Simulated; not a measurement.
Here is the system:

```xyz
1
Lattice="-1.4200 1.4200 1.4200 1.4200 -1.4200 1.4200 1.4200 1.4200 -1.4200" Properties=species:S:1:pos:R:3 pbc="T T T"
V      0.0000     0.0000     0.0000
```

The numbers are results of PBEsol, DFPT electron-phonon coupling, linearised Boltzmann equation (plane waves, PAW, scalar-relativistic), not measurements. Condition of this run: hydrostatic pressure 30 GPa (the target of the relaxation). How the cell was made: relaxed with this functional, without spin-orbit coupling, then loaded as said.

Predict λ, the logarithmic mean phonon energy and the superconducting Tc for μ* = 0.10 referred to 24 meV.

λ = 1.51, ħω_log = 17.4 meV, Tc 27 K from the anisotropic Eliashberg equations. μ* is a chosen number, and Tc is 30 K at 0.08 and 20 K at 0.16.

A metal at this level (no band gap). The phonons are harmonic. Spin-orbit coupling is left out. Spin fluctuations, which work against superconductivity with these elements, are left out. For metals of groups 4 to 10, Tc at these values of μ* can lie well above the measured one. Phonons are Fourier-interpolated between the q points, since the finer interpolation through the phonon self-energy met a mode of imaginary frequency. The lattice may thus be close to an instability, and λ, the phonon energy and Tc are less certain than their digits suggest. In tests on eleven metals of one or two atoms, Fourier interpolation moved the resistivity by up to 6 %, λ by up to 7 % and the logarithmic mean phonon energy by up to 14 %, which is no bound here. The run warned that the eigensolver left some states short of its tolerance. Halving the electron mesh (40x40x40) moves the coupling by up to 1 %, Tc by up to 1 %. Smearing 0.20 eV; phonons on a 7x7x7 q mesh, which this run doesn't test.

Treated as nonmagnetic (a ferromagnetic start lost its moment, other orders weren't tried): V (Im-3m).
